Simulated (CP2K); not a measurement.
**Predicting one run from its neighbours: the energy of slabs against their depth, a (001) slab of KCl (cut from a parent of space group no. 225; 4 atoms in the cell)**

```yaml
crystal:
  lattice:
    - [4.43436, 0.00000, 0.00000]
    - [-4.43436, 4.43436, 0.00000]
    - [0.00000, 0.00000, 17.13550]
  atoms:
    - { symbol: Cl, position: [0.00000, 0.50000, 0.59149] }
    - { symbol: Cl, position: [0.00000, 0.00000, 0.40851] }
    - { symbol: K, position: [0.00000, 0.00000, 0.59149] }
    - { symbol: K, position: [0.00000, 0.50000, 0.40851] }
```
(The smallest cell of the table.)

Computed with PBE, GPW, DZVP-MOLOPT-SR-GTH basis, GTH-PBE potentials (GTH_POTENTIALS) in CP2K.

Base settings: CUTOFF = 500 Ry; REL_CUTOFF = 40 Ry; SMEAR/METHOD = FERMI_DIRAC; ELECTRONIC_TEMPERATURE = 232.09 K; KPOINTS/SCHEME = MONKHORST-PACK 4 4 1; GAMMA_CENTERED = T; XC_FUNCTIONAL = PBE; Cl/BASIS_SET = DZVP-MOLOPT-SR-GTH-q7; Cl/POTENTIAL = GTH-PBE-q7; K/BASIS_SET = DZVP-MOLOPT-SR-GTH-q9.

The starting cell has typed, rounded lattice constants, without a prior relaxation at this level. The slab is cut from that crystal, and its faces are unrelaxed. Its lattice was rescaled by up to half a per cent. Spin polarisation is off, though cut faces can carry moments; a gap of a slab can lie between surface states. Values carry the incompleteness of an atom-centred basis.

Deep slabs follow E = 2Aγ + N·e, so a straight line through E against N gives the surface energy without a separate bulk run; a round N·e is taken off to keep the numbers short. The area A is 19.664 Å².

```
atoms N  E − N·(-590.101 eV) (eV)
-------  ------------------------
4                          0.2255
8                          0.1705
12                         0.1131
16                              ?
20                        -0.0020
```

Task: Fit the line to the 4 rows given and predict the withheld one.

Result: Means: x̄ = 11.000, ȳ = 0.12677. Σ(x − x̄)(y − ȳ) = -1.995 and Σ(x − x̄)² = 140.0, so b = -0.01425 and a = ȳ − b·x̄ = 0.28352; γ = a/2A = 0.116 J/m² (unrelaxed) and e = -590.1152 eV per atom. The largest residual of the fitted rows is 0.0010. At x = 16 the line gives 0.0555 eV. The run gave 0.0556 eV, a miss of 0.0001 eV. The rows were chosen because the form fits them, the withheld one included, so this shows the method and is no test of the form.
